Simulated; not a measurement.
A computed series for KZnF3: response to strain

Start from KZnF3 in the cubic perovskite structure (space group Pm-3m, No. 221; a = 4.127 Å).

Strains are applied to the cell and any free atomic positions relax.

All numbers come from PBE, PAW, 420 eV (scalar-relativistic without spin-orbit coupling).

Notes on the quantities. energy relative to the base: free energy F.

| isotropic strain (%) | energy relative to the base (meV/atom) |
|---|---|
| -3 | 27.9 |
| -2.4 | 17.5 |
| -1.8 | 9.6 |
| -1.2 | 4.2 |
| -0.6 | ? |
| 0 | 0.0 |

Q: Fit ΔE = Aε² + Bε³ (ε in %) to the rows shown and predict the withheld row.

A: Least squares on the printed values gives A = 2.78 and B = -0.11 meV/atom (largest residual 0.0 meV/atom); this predicts 1.0 meV/atom, and the run gives 1.1 meV/atom, in agreement.

Stability against distortions was not tested. Many cubic perovskites are stable only at high temperature; tilts and polar distortions were not tested.
